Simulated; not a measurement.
Start from SnTe in the rock salt structure (space group Fm-3m, No. 225).

```yaml
crystal:
  lattice:
    - [0.00000, 3.20463, 3.20463]
    - [3.20463, 0.00000, 3.20463]
    - [3.20463, 3.20463, 0.00000]
  atoms:
    - { symbol: Te, position: [0.00000, 0.00000, 0.00000] }
    - { symbol: Sn, position: [0.50000, 0.50000, 0.50000] }
```

Cartesian axes are those of the cell as printed.

All numbers come from PBE, no spin-orbit coupling, earlier PAW set.

For the base:

The band gap is 0.05 eV and the pressure is 0.0 GPa.

One thing is altered: the symmetric strain tensor [0.0127 0.0002 0.0028; 0.0002 0.0082 0.0121; 0.0028 0.0121 -0.0071]; the atoms relax in the strained cell.

Q: Estimate the effect on the band gap, energy relative to the base and pressure.

A: The band gap goes from 0.05 eV to zero; the energy goes up by 4.2 meV/atom; the pressure (mean of the normal stresses, compression positive) goes from zero to -0.5 GPa.

With Te present, leaving out spin-orbit coupling can change the band edges. Whether these cells are dynamically stable was not tested. The final runs are not spin-polarised. The zero or small gap of SnTe can change with the level of theory.
